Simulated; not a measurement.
# A computed series for CsPbBr3: pressure series

Consider CsPbBr3 in the cubic perovskite structure (space group Pm-3m, No. 221; a = 5.872 Å).

Cell and atoms are relaxed at each pressure.

Level of theory: DFT with PBEsol, PAW potentials and a 420 eV plane-wave cutoff, spin-orbit coupling left out, earlier PAW set.

```tsv
variant	band gap	shortest interatomic distance	density
base	1.44 eV	2.936 Å	4.76 g/cm³
pressure −2 GPa	1.87 eV	3.061 Å	4.20 g/cm³
pressure −1 GPa	(withheld)	2.988 Å	4.51 g/cm³
pressure 3 GPa	(withheld)	2.833 Å	5.30 g/cm³
pressure 7 GPa	0.37 eV	2.745 Å	5.82 g/cm³
pressure 15 GPa	zero	2.635 Å	6.58 g/cm³
pressure 30 GPa	zero	2.512 Å	7.59 g/cm³
pressure 50 GPa	zero	2.411 Å	8.59 g/cm³
pressure 75 GPa	zero	2.328 Å	(withheld)
```

Problem. Complete the table.

Solution. 
- pressure −1 GPa, band gap: 1.64 eV
- pressure 3 GPa, band gap: 0.93 eV
- pressure 75 GPa, density: 9.54 g/cm³

A case with no gap was solved on a k-mesh chosen for an insulator, which is coarse for it. Spin-orbit coupling, missing from the scalar runs, can matter with Pb. Load acts through the strain it causes; cell and atoms are relaxed under it. Stability against distortions was not tested. No other phases were tried under pressure. All final runs are without spin polarisation. Many cubic perovskites are stable only at high temperature; tilts and polar distortions were not tested. This is not the structure that CsPbBr3 has at room temperature and ambient pressure. A zero or small gap of CsPbBr3 under pressure 15 GPa, CsPbBr3 under pressure 30 GPa and CsPbBr3 under pressure 50 GPa can be the functional's error rather than a property of the material.
